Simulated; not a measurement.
**Input and output of a self-consistent single point for MnO (Fm-3m, 4 atoms in the cell) (unnamed code)**

Computed with PBE, PAW files (plane waves; the unnamed code).

This input was run:

Unnamed-code input:
```yaml
# MnO
crystal:
  lattice:
    - [4.424460, 2.212230, 2.212230]
    - [2.212230, 4.424460, 2.212230]
    - [2.212230, 2.212230, 4.424460]
  atoms:
    - { symbol: Mn, position: [0.000000, 0.000000, 0.000000], spin: 5.0 }
    - { symbol: Mn, position: [0.500000, 0.500000, 0.500000], spin: -5.0 }
    - { symbol: O, position: [0.250000, 0.250000, 0.250000] }
    - { symbol: O, position: [0.750000, 0.750000, 0.750000] }
kpoints:
  mp_grid: { grid: [12, 12, 12] }
hamiltonian:
  xc: pbe
  pseudopotentials: { paw: { folder: ./paw }, kind: paw }
magnetization:
  spin_polarized: true
scf:
  occupations: { method: gaussian, width: 0.0015 Ry }
output:
  forces: true
  eigenvalues: true
  stress: true
```

Output (repeated stretches shortened):

```
WARN basis.ecutwfc = 420 eV, the default
WARN dft: RAYON_NUM_THREADS=1 ignored (pool sized by the plan → 1); use --threads N
basis.fft_grid_basis auto: the FFT boxes are laid along the combinations [[1, 0, -1], [0, 1, -1], [0, 0, 1]] of the cell's own vectors, 3.129, 3.129 and 5.419 …
Pseudopotentials: kind: paw
Pseudopotential: Mn, paw, valence charge 15
Pseudopotential: O, paw, valence charge 6
Crystal: 4 atoms, lattice volume = 43.306 Å³
Basis set: ecut = 420 eV, 821 PW (Γ), FFT grids on a1−a3, a2−a3, a3, exchange–correlation on 48×48×80 points (8 copies of the dense FFT grid, shifted against one another)
Bands: 32, of which v1, the nominal top of the filled ones, is band 21 counted from 1 (20 counted from 0)
Symmetry: 12 space group operations
Space group: R-3m (ITA 166), of the structure as read, at distance tolerance 3.5e-5 Å
Magnetic group: BNS 166.102 (UNI 1332), of the structure as read, at distance tolerance 3.5e-5 Å
k-points: 189 of 1728
Initial density: superposition of atomic densities (chi_scale 0.1, normalization cell, long waves kept (reshape's long-wave potential 0.00 eV rms))
Starting moments: Σ|m| = 10 μB on 2 of 4 sites
Starting magnetic order: antiferromagnet; a translation exchanges its spin sublattices: spin-degenerate at every k-point
Initial wavefunctions: pseudopotential atomic-orbital guess
Eigensolver: davidson
Functional: x = pbe(κ = 0.804, μ = 0.2195149727645171), c = pbe(β = 0.06672455060314922)
spin-down is spin-up translated by (0.5, 0.5, 0.5) …
SCF iter   1: F=—  HF=-8933.454583 eV  |F-HF|=—  |Δ(HF+E_count)|=         —  Δρ=9.10e-2 (↑9.10e-2 ↓9.10e-2)  dr2=1.13e1  dr2_m=8.91e-2  M=0.000 μB ∫|m|=8.861 μB  β_m=0.30  ethr=3.10e-3  ⟨swp⟩=5.0  Hψ=22225  notcnv=0  defer=26
Mixer restart at iter 1: flushing history
all-band conjugate gradients solve this SCF's bands
preconditioner: auto → none
SCF iter   2: F=—  HF=-8932.528741 eV  |F-HF|=—  |Δ(HF+E_count)|=   9.26e-1  Δρ=2.42e-2 (↑2.42e-2 ↓2.42e-2)  dr2=7.94e-1  dr2_m=2.84e-2  M=0.000 μB ∫|m|=9.136 μB  β_m=0.30  ethr=3.10e-3  ⟨swp⟩=3.0  Hψ=13340  notcnv=0  defer=913
SCF iter   3: F=—  HF=-8932.465117 eV  |F-HF|=—  |Δ(HF+E_count)|=   6.36e-2  Δρ=1.46e-2 (↑1.46e-2 ↓1.46e-2)  dr2=1.79e-1  dr2_m=2.87e-2  M=0.000 μB ∫|m|=9.061 μB  β_m=0.42  ethr=1.89e-3  ⟨swp⟩=2.1  Hψ=8998  notcnv=0  defer=927
SCF iter   4: F=—  HF=-8932.592553 eV  |F-HF|=—  |Δ(HF+E_count)|=   1.27e-1  Δρ=8.13e-3 (↑8.13e-3 ↓8.13e-3)  dr2=6.88e-2  dr2_m=6.62e-3  M=0.000 μB ∫|m|=9.055 μB  β_m=0.47  ethr=4.26e-4  ⟨swp⟩=2.0  Hψ=7200  notcnv=0  defer=927
SCF iter   5: F=—  HF=-8932.639323 eV  |F-HF|=—  |Δ(HF+E_count)|=   4.68e-2  Δρ=2.26e-3 (↑2.26e-3 ↓2.26e-3)  dr2=2.41e-3  dr2_m=1.35e-3  M=0.000 μB ∫|m|=9.033 μB  β_m=0.74  ethr=1.64e-4  ⟨swp⟩=2.8  Hψ=10816  notcnv=0  defer=925
SCF iter   6: F=—  HF=-8932.643541 eV  |F-HF|=—  |Δ(HF+E_count)|=   4.22e-3  Δρ=4.10e-4 (↑4.10e-4 ↓4.10e-4)  dr2=2.22e-4  dr2_m=1.10e-5  M=0.000 μB ∫|m|=9.027 μB  β_m=0.68  ethr=5.74e-6  ⟨swp⟩=2.8  Hψ=12312  notcnv=0  defer=917
SCF iter   7: F=—  HF=-8932.643495 eV  |F-HF|=—  |Δ(HF+E_count)|=   4.56e-5  Δρ=1.12e-4 (↑1.12e-4 ↓1.12e-4)  dr2=9.58e-6  dr2_m=2.82e-6  M=0.000 μB ∫|m|=9.028 μB  β_m=0.84  ethr=5.28e-7  ⟨swp⟩=2.1  Hψ=7132  notcnv=0  defer=917
SCF iter   8: F=—  HF=-8932.643489 eV  |F-HF|=—  |Δ(HF+E_count)|=   5.74e-6  Δρ=1.41e-5 (↑1.41e-5 ↓1.41e-5)  dr2=7.32e-8  dr2_m=5.71e-8  M=0.000 μB ∫|m|=9.028 μB  β_m=0.83  ethr=2.28e-8  ⟨swp⟩=2.3  Hψ=8179  notcnv=0  defer=917
SCF iter   9: F=-8932.643489 eV  HF=-8932.643489 eV  |F-HF|=1.17e-9  |Δ(HF+E_count)|=   2.35e-8  Δρ=1.82e-6 (↑1.82e-6 ↓1.82e-6)  dr2=2.04e-9  dr2_m=6.64e-10  M=0.000 μB ∫|m|=9.028 μB  ethr=1.74e-10  ⟨swp⟩=6.9  Hψ=28315  notcnv=0
SCF 1 converged in 9 iterations: F = -8932.643489 eV  dr2 = 2.04e-9
SCF converged after 9 iterations
Magnetization: 0.0000 μB (21.0000 up, 21.0000 down)
Absolute magnetization: 9.0300 μB (∫|ρ↑−ρ↓|, with the PAW one-centre terms)
Spin contamination: 4.7111 ħ² per cell (⟨S²⟩ above its minimum at these occupations)
Per-site moments (μB) at R_I (Å): [(4.044240529478906, 0.912544875), (-4.044240529478906, 0.912544875), (3.395234515130135e-16, 0.912544875), (-3.296139050302003e-16, 0.912544875)]
Free energy (F): -8932.643489 eV
Harris-Foulkes:  -8932.643489 eV  (|F-HF|=1.17e-9)
Internal energy: -8932.643489 eV  (E = F + TS)
E sigma→0 (E₀):  -8932.643489 eV
Fermi energy:    13.281131 eV
--- Per-component energies (eV) ---
  E_band       = -488.420502
  E_kinetic    = 963.070291
  E_local      = -4882.431215  (includes V_loc(G=0)·N_el)
  E_nonlocal   = 1046.856501
  E_hartree    = 1822.840760
  E_xc         = -356.395396
  E_vxc        = -454.935004  (∫ρ·V_xc dr)
  E_paw        = -2993.639927  (= ΣΔE_a)
  E_vpaw       = -806.668024  (= ΣTr[D̂ρ^β])
  E_aug_tail   = 0.001773  (compensation charges beyond the density's cutoff)
  E_ewald      = -4532.946276
  E_smearing   = -0.000000  (= −TS)
  E_closure    = -0.000000  (closes the sum)
  Σ components = -8932.643489   (vs F -8932.643489, Δ=0.00e0)
--- Forces (eV/Å), atoms counted from 1 ---
  atom   1  Mn    -0.00000000    -0.00000000    -0.00000000
   [... zero for the other atoms too ...]
  max |Σ_I F_I| component: 1.26e-28 eV/Å
--- Stress (GPa, compression-positive) ---
        1.624064      -1.879224      -1.879224
       -1.879224       1.624064      -1.879224
       -1.879224      -1.879224       1.624064
  P = ⅓ Tr σ = 1.6241 GPa (16.241 kbar)
  The stress holds the Pulay correction. Without it, at fixed plane waves, as pw.x and ABINIT print it: P = 1.1688 GPa
--- Band table (eV; the first three rows and the last of 378) ---
  k-point 0 ↑: bands = ["-67.9895", "-63.2190", "-36.7769", "-36.7382", "-36.7382", "-32.0803", "-32.0634", "-32.0634", "-6.5899", "-5.5800", "5.6027", "7.8902", "7.8902", "9.9622", "9.9622", "9.9641", "10.7729", "10.7729", "10.9764", "12.1531", [...]
  k-point 1 ↑: bands = ["-67.9892", "-63.2187", "-36.7764", "-36.7416", "-36.7390", "-32.0796", "-32.0678", "-32.0645", "-6.5345", "-5.5774", "5.7120", "7.8446", "7.9116", "9.3872", "9.7626", "9.7848", "10.8132", "10.9244", "11.0621", "12.1912", [...]
  k-point 2 ↑: bands = ["-67.9883", "-63.2177", "-36.7749", "-36.7510", "-36.7413", "-32.0799", "-32.0776", "-32.0673", "-6.3803", "-5.5687", "6.0148", "7.7047", "7.9667", "8.3926", "9.3926", "9.4041", "10.7750", "11.1445", "11.2436", "12.3034", [...]
  k-point 188 ↓: bands = ["-67.9895", "-63.2191", "-36.7767", "-36.7382", "-36.7382", "-32.0809", "-32.0634", "-32.0634", "-6.1349", "-6.0969", "7.0394", "7.5882", "8.2909", "8.2909", "9.1116", "9.1116", "10.8284", "10.8284", "11.0676", "12.8348", [...]
```

The run converged in 9 iterations.

The starting cell has typed, rounded lattice constants, without a prior relaxation at this level. Its lattice was rescaled by a random factor within 2.5 % of one. The magnetic order is the one reached from the typed start; others were not searched systematically. The unnamed code's pressure includes its estimate of the finite-basis (Pulay) stress.
